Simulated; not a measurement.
Consider the following.

```
CELL_PARAMETERS angstrom
      0.00000     3.01034     3.01034
      3.01034     0.00000     3.01034
      3.01034     3.01034     0.00000
ATOMIC_POSITIONS crystal
  In 0.75000 0.75000 0.75000
  As 0.00000 0.00000 0.00000
```

Level of theory: PBEsol, rigid bands (plane waves, PAW, scalar-relativistic). Condition of this run: hydrostatic pressure 2 GPa (the target of the relaxation). How the cell was made: cell and atoms relaxed with PBEsol, then loaded as said.

Q: Is this a good metal at this level?

A: No, it has hardly any states or carriers at the Fermi level. No gap shows at this level, but r2SCAN opens one on the same cell, so the missing gap may be the functional's error (that test had no spin-orbit coupling). N(E_F) = 0.0021 states/eV a cell at 300 K and the Drude plasma energy along the best axis is 0.169 eV, against 9 to 13 eV for Cu, Ag and Al at such levels. Both small values are rough, as they come from a 14 × 14 × 14 k-mesh, which samples the band touching coarsely.

Spin-orbit coupling is left out; it can open or close a small gap.
